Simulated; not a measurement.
**Free linear chain of Mg atoms**

Levels: PBE (plane waves to 420 eV, PAW); r2SCAN (plane waves to 500 eV, PAW). Unmarked values and the geometry are of the first. Mesh 1×1×50. No spin polarisation, so a magnetic state wasn't tested. Periodic along z alone, with about 11 Å of vacuum beside it. A hypothetical model. It keeps the symmetry and period of its start, so it need not be a minimum against all distortions. Pairing along the axis, which can open a gap, is among the distortions not tried. Buckling under compression is shut out by symmetry and the short period. The atoms are evenly spaced, so the primitive cell holds one atom: the valence top lies at its zone boundary and the conduction bottom at its Γ. In the two-atom cell used here both fold onto Γ, where the gap looks direct.

```
Quantity                                                                  Value
---------------------------------------------------------  --------------------
period along the axis (2 atoms)                                         6.163 Å
PBE gap                                                       0.19 eV, indirect
electron mass along the axis (PBE)                                       1.0 mₑ
hole mass along the axis (PBE)                                         0.040 mₑ
valence and conduction edges under the vacuum level (PBE)      2.40 and 2.20 eV
r2SCAN gap at this geometry                                             0.31 eV
axial stiffness dF/dε                                                    8.0 nN
```

```xyz
2
Lattice="11.0000 0.0000 0.0000 0.0000 11.0000 0.0000 0.0000 0.0000 6.1629" Properties=species:S:1:pos:R:3 pbc="T T T"
Mg     5.5000     5.5000     0.0000
Mg     5.5000     5.5000     3.0814
```
